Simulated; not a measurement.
Consider GaAs in the zinc blende structure (space group F-43m, No. 216; a = 5.6590 Å).

Structures relaxed with DFT with PBEsol, PAW potentials and a 420 eV plane-wave cutoff, no SOC.

Base:

Simulated powder pattern, Mo Kα, λ = 0.71073 Å (kinematic, ideal powder, no thermal factors, no anomalous dispersion; the 14 strongest lines at most, above 2 %, up to 2θ = 40°):

```csv
2θ (°),I/Imax (%),hkl
12.49,100,(111)
20.46,82,(220)
24.04,52,(311)
29.10,14,(400)
31.77,22,(331)
35.83,29,(422)
38.09,15,(511)
```

One thing is altered: a fraction x = 0.75 of the As sites is given to P, ordered in a cell of 8 atoms (starting symmetry Amm2) and fully relaxed.

Starting cell:

```yaml
crystal:
  lattice:
    - [0.00000, -2.74764, -2.74764]
    - [-5.49528, 2.74764, -2.74764]
    - [5.49528, 2.74764, -2.74764]
  atoms:
    - { symbol: As, position: [0.50000, 0.62500, 0.37500] }
    - { symbol: P, position: [0.00000, 0.62500, 0.87500] }
    - { symbol: P, position: [0.00000, 0.12500, 0.37500] }
    - { symbol: P, position: [0.50000, 0.12500, 0.87500] }
    - { symbol: Ga, position: [0.00000, 0.00000, 0.00000] }
    - { symbol: Ga, position: [0.50000, 0.00000, 0.50000] }
    - { symbol: Ga, position: [0.50000, 0.50000, 0.00000] }
    - { symbol: Ga, position: [0.00000, 0.50000, 0.50000] }
```

After the change:

Simulated powder pattern, Mo Kα, λ = 0.71073 Å (kinematic, ideal powder, no thermal factors, no anomalous dispersion; the 14 strongest lines at most, above 2 %, up to 2θ = 40°):

| 2θ (°) | I/Imax (%) | hkl |
|---|---|---|
| 6.42 | 3.3 | (011) |
| 12.32 | 2.8 | (013) |
| 12.87 | 100 | (102) |
| 14.87 | 6.8 | (120) |
| 16.21 | 2.2 | (113) |
| 21.09 | 74 | (200) |
| 24.78 | 50 | (222) |
| 25.90 | 2.0 | (204) |
| 30.00 | 13 | (240) |
| 32.76 | 20 | (302) |
| 33.64 | 2.4 | (320) |
| 36.96 | 25 | (324) |
| 39.29 | 14 | (342) |

The indices refer to each structure's own conventional cell; one index is shown for lines that coincide. The space group is now Amm2 (No. 38).

These are small ordered cells, not random alloys; other orderings at the same x differ. Stability against distortions was not tested.
